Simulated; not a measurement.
## Effective masses and thermopower of MgO under load (space group R-3m)

Consider the following.

```yaml
crystal:
  lattice:
    - [0.04003, 2.10260, 2.10260]
    - [2.10260, 0.04003, 2.10260]
    - [2.10260, 2.10260, 0.04003]
  atoms:
    - { symbol: Mg, position: [0.00000, 0.00000, 0.00000] }
    - { symbol: O, position: [0.50000, 0.50000, 0.50000] }
```

Calculation: r2SCAN, rigid bands (plane waves, PAW, scalar-relativistic). Condition of this run: biaxial stress in (111) of 9 GPa (compression positive) (the target of the relaxation). Cell: cell and atoms relaxed with PBEsol, then loaded as said.

The band gap is 5.89 eV, the electron conductivity mass (300 K, dilute) is 0.38 mₑ and the hole conductivity mass (300 K, dilute) comes out as 1.83 mₑ. The effective density of states N_c (300 K) comes out as 6.1e18 cm⁻³ and the effective density of states N_v (300 K) is 1.6e20 cm⁻³. The density-of-states mass, electrons is 0.39 mₑ and the density-of-states mass, holes is 3.5 mₑ. The Seebeck coefficient, n-type 1e19 cm⁻³, 300 K is -181 μV/K and the best n-type power factor at 300 K for τ = 10 fs (along x, y or z, which are equivalent here; densities from 1e16 to 1e21 cm⁻³ tried, whether or not they can be reached) is 2.5 μW/(cm·K²) at 3e19 cm⁻³. The Seebeck coefficient, p-type 1e19 cm⁻³, 300 K is 454 μV/K.

Rigid bands; masses and Seebeck coefficients take one relaxation time τ for all states and one kind of carrier; polarons and phonon drag are left out. Spin-orbit coupling is left out. Geometry: cell and atoms relaxed with PBEsol.
